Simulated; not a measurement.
Base system: VN in the rock salt structure (space group Fm-3m, No. 225; a = 4.118 Å; relaxed with 0.1 eV smearing). Axes: x, y, z lie along the cube axes.

(Cell as relaxed with PBE.)

Levels (PAW): PBE (420 eV, no spin-orbit coupling); r2SCAN (500 eV, spin-orbit coupling left out).

Each level relaxes its own structure.

```tsv
base	PBE	r2SCAN
volume per atom	8.73 Å³	8.72 Å³
lattice parameter a	411.8 pm	411.6 pm
band gap	zero	zero
largest site moment	0.00 μB	0.65 μB
```

Modification: uniaxial strain ε_xx = +1.66 %, all other strain components held at zero, atoms relaxed at fixed cell.

```json
[
 {"quantity": "energy relative to the base (free energy F)", "PBE": "+4.3 meV/atom", "r2SCAN": "?"},
 {"quantity": "pressure (mean of the normal stresses, compression positive)", "PBE": "-4.8 GPa", "r2SCAN": "?"},
 {"quantity": "band gap", "PBE": "zero", "r2SCAN": "?"}
]
```

Question: Given the PBE results, estimate those of r2SCAN.

Answer: 
- energy relative to the base (free energy F), r2SCAN: +2.9 meV/atom
- pressure (mean of the normal stresses, compression positive), r2SCAN: -2.5 GPa
- band gap, r2SCAN: zero

PBE's energy relative to the base lies 1.4 meV/atom above r2SCAN's; PBE's pressure lies 2.25 GPa below r2SCAN's; the two agree on the band gap. Neither level is exact; r2SCAN is the comparison here, not a measurement.

The magnetic state is the one reached from the starting moments; the real material's order can differ, and small cells can't hold many antiferromagnetic ones. Whether these cells are dynamically stable was not tested. Seeded moments were not kept for the base. Spin-polarised in the final run: r2SCAN uniaxial strain ε_xx = +1.66 % and r2SCAN base; the other runs are not.
